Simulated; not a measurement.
# How far to go with the k-point mesh: ZnS (R3m, 2 atoms in the cell)

```xyz
2
Lattice="0.0000 2.7185 2.7185 2.7185 0.0000 2.7185 2.7185 2.7185 0.0000" Properties=species:S:1:pos:R:3 pbc="T T T"
Zn     0.0289     0.0289     0.0289
S      1.3593     1.3593     1.3593
```

Level of theory: PBE (plane waves, PAW).

Base settings: basis.ecutwfc = 420 eV; kpoints.mp_grid.grid = 8 8 8; hamiltonian.xc = pbe; hamiltonian.pseudopotentials = {kind: paw} (the program's default PAW files); scf.occupations.method = fermi_dirac; scf.occupations.width = 0.02 eV.

The second cell is the first with its lattice scaled by 0.98.

Only quantities that move along the ladder and can be compared are tabulated.

The count of work is k-points × plane waves × bands × iterations; it is no time. 

The starting cell has typed, rounded lattice constants, without a prior relaxation at this level. Its lattice was rescaled by up to half a per cent. One atom was moved a little off its site on purpose. The program's pressure includes its estimate of the finite-basis (Pulay) stress.

| kpoints.mp_grid.grid | free energy less the last step's (meV/atom) | energy of the compressed cell less the first (meV/atom) | pressure (GPa) | largest difference of a force vector from the last step's (eV/Å) | gap on the mesh (eV) | count of work / last |
|---|---|---|---|---|---|---|
| 2 2 2 | 616.15 | 63.23 | 5.87 | 0.009 | 1.880 | 0.0040 |
| 3 3 3 | 106.54 | 29.31 | 1.54 | 0.002 | 1.972 | 0.0052 |
| 4 4 4 | 22.73 | 21.96 | 0.62 | 0.001 | 1.996 | 0.013 |
| 5 5 5 | 5.60 | 20.18 | 0.41 | 0.000 | 2.003 | 0.016 |
| 6 6 6 | 1.53 | 19.78 | 0.35 | 0.000 | 2.005 | 0.028 |
| 7 7 7 | 0.46 | 19.66 | 0.34 | 0.000 | 2.006 | 0.038 |
| 8 8 8 | 0.16 | 19.62 | 0.34 | 0.000 | 2.006 | 0.056 |
| 9 9 9 | 0.05 | 19.62 | 0.34 | 0.000 | 2.006 | 0.074 |
| 10 10 10 | 0.02 | 19.63 | 0.34 | 0.000 | 2.006 | 0.10 |
| 11 11 11 | 0.01 | 19.63 | 0.34 | 0.000 | 2.006 | 0.13 |
| 12 12 12 | 0.00 | 19.62 | 0.34 | 0.000 | 2.006 | 0.16 |
| 14 14 14 | 0.00 | 19.63 | 0.34 | 0.000 | 2.006 | 0.25 |
| 15 15 15 | 0.00 | 19.62 | 0.34 | 0.000 | 2.006 | 0.30 |
| 17 17 17 | 0.00 | 19.63 | 0.34 | 0.000 | 2.006 | 0.42 |
| 18 18 18 | 0.00 | 19.63 | 0.34 | 0.000 | 2.006 | 0.50 |
| 20 20 20 | 0.00 | 19.63 | 0.34 | 0.000 | 2.006 | 0.68 |
| 23 23 23 | 0.00 | 19.63 | 0.34 | 0.000 | 2.006 | 1.0 |

Coarsest kpoints.mp_grid.grid that holds the free energy within 1 meV/atom of the last step, with all finer ones: 7 7 7, at 0.038 of the last step's count of work; the step before is off by 1.5 meV/atom.

Coarsest kpoints.mp_grid.grid that holds the pressure within 0.05 GPa of the last step, with all finer ones: 6 6 6, at 0.028 of the last step's count of work; the step before is off by 0.07 GPa.

Coarsest kpoints.mp_grid.grid that holds the energy of the compressed cell less the first within 2 meV/atom of the last step, with all finer ones: 5 5 5, at 0.016 of the last step's count of work; the step before is off by 2.3 meV/atom.

The energy difference between the two cells stays within 1 meV/atom of the last step's from 5 5 5 on, the total only from 7 7 7 on: much of the error is common to both cells and cancels.

Keys are those of the program.
